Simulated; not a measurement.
Levels about the gap of amorphous Ge₂₀S₄₀Ag (61 atoms in a cell of 1576 Å³, 2.99 g/cm³; zone centre alone, so wide bands show as single levels with stretches between that a denser mesh fills), at the geometry that PBE-D3(BJ) relaxed, where it gives 0.0 GPa on a denser mesh. The participation number counts the atoms over which a state spreads; weights are charges in smoothed Voronoi cells. The levels come from a single point, so bond lengths are those of that geometry. Method of the levels: r2SCAN, scalar-relativistic without spin-orbit coupling. Sampling: the zone centre alone; Fermi-Dirac width 0.05 eV; collinear spin, started from a total moment of 1 μB (at the end a net moment of 1.0 μB). In the spin-polarised cell the level spacing at the Fermi energy can part levels of unlike spin. Here it lies between a filled spin-up and an empty spin-down level, and it is a value of this cell at the zone centre alone.

A CHGNet melt-quench gave the starting glass, which DFT then relaxed. The hot cell started wider than the set density and was brought back towards it in steps. It is the lowest in DFT energy of 3 quenches. It is a model cell: composition and starting density were chosen by hand, and all elements were melted together. The geometry includes D3(BJ) dispersion. Its density started from a set value of 2.83 and ended at 2.99 g/cm³. Cooling (nominally 96 K/ps over its main leg) ran many orders faster than in experiment, which tends to leave more defects and strain. Values belong to this one cell and scatter from quench to quench. Volume and shape were free in the relaxation.

```tsv
E - E(highest filled), eV	filling	spin	participation number	largest on	weight S	weight Ge	weight Ag
-0.94	filled	up	12.6	Ge, 3 neighbours	0.76	0.24	0.01
-0.92	filled	dn	14.5	S, 2 neighbours	0.77	0.21	0.01
-0.87	filled	up	7.3	S, 2 neighbours	0.87	0.13	0.00
-0.87	filled	dn	7.5	S, 2 neighbours	0.87	0.13	0.00
-0.71	filled	up	4.9	S, 2 neighbours	0.80	0.20	0.00
-0.66	filled	dn	4.6	S, 2 neighbours	0.81	0.19	0.00
0.00	filled	up	10.8	Ge, 4 neighbours	0.67	0.30	0.02
0.53	empty	dn	11.3	Ge, 4 neighbours	0.64	0.34	0.02
1.03	empty	up	23.9	S, 3 neighbours	0.64	0.35	0.00
1.05	empty	dn	26.9	S, 3 neighbours	0.65	0.35	0.00
1.16	empty	up	23.9	Ge, 5 neighbours	0.64	0.35	0.01
1.16	empty	dn	23.5	Ge, 5 neighbours	0.64	0.35	0.01
1.22	empty	up	25.8	Ge, 4 neighbours	0.65	0.35	0.00
1.23	empty	dn	25.8	Ge, 4 neighbours	0.64	0.35	0.00
```

Most localised among these is the filled level at -0.66 eV, on a S atom, which has 2 neighbours (S 2.05 Å, Ge 2.32 Å).
